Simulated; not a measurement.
V_Si+V_C in 6H silicon carbide (start: the Si(h) site; C(h) 1.90 Å away, along c; 144-site cell, 2×2×1 shifted sampling), charge +1. All values below come from PBE, PAW (plane waves to 420 eV).

- total energy of the defect cell = -62990.8801 eV
- total energy of the perfect cell = -63875.6803 eV
- μ(Si) in silicon, atoms added −1 = -635.8098 eV
- μ(C) in graphite, atoms added −1 = -250.9442 eV
- Δμ(Si), Si-rich = 0.000 eV
- Δμ(C), Si-rich = -0.408 eV
- valence-band maximum on the cell's zero = 9.344 eV
- image correction with alignment = -0.082 eV
- Fermi level above the maximum = 0.20 eV

Work out the formation energy.

E_f = E(defect) − E(perfect) − Σ n μ + q (E_VBM + E_F) + E_corr = 884.800 − (887.162) + (9.544) + (-0.082) = 7.10 eV.
